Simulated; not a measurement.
Point defects in RbCl

Take a 16-atom supercell of RbCl in the rock salt structure (space group Fm-3m, No. 225; a = 6.6978 Å) at its relaxed geometry as the base.

One neutral defect a cell, atoms relaxed at fixed cell.

The values are results of PBE (PAW, no spin-orbit coupling), not measurements.

| case | largest displacement of a host atom from its site in the perfect cell | pressure |
|---|---|---|
| perfect supercell | – | 0.0 GPa |
| H on a Rb site | 1.16 Å | 0.1 GPa |
| Cs on a Rb site | ___ | 0.3 GPa |
| Rb on a Cl site (antisite) | ___ | ___ |
| Rb vacancy, symmetric start | 0.14 Å | 0.2 GPa |

**Question.** Some entries are withheld; estimate them.

**Answer.** 
- Cs on a Rb site, largest displacement of a host atom from its site in the perfect cell: 0.07 Å
- Rb on a Cl site (antisite), largest displacement of a host atom from its site in the perfect cell: 0.58 Å
- Rb on a Cl site (antisite), pressure: 1.7 GPa

Perfect RbCl is a non-magnetic closed-shell salt. The cell is small, so the values are those of an ordered compound at a high defect concentration; dilute-limit values will differ. A case with no gap was solved on a k-mesh chosen for an insulator, which is coarse for it. Defects with a symmetric start kept the site's symmetry and may sit on a saddle; the others started slightly shaken. Seeded moments were not kept for H on a Rb site, Cs on a Rb site and Rb on a Cl site (antisite).
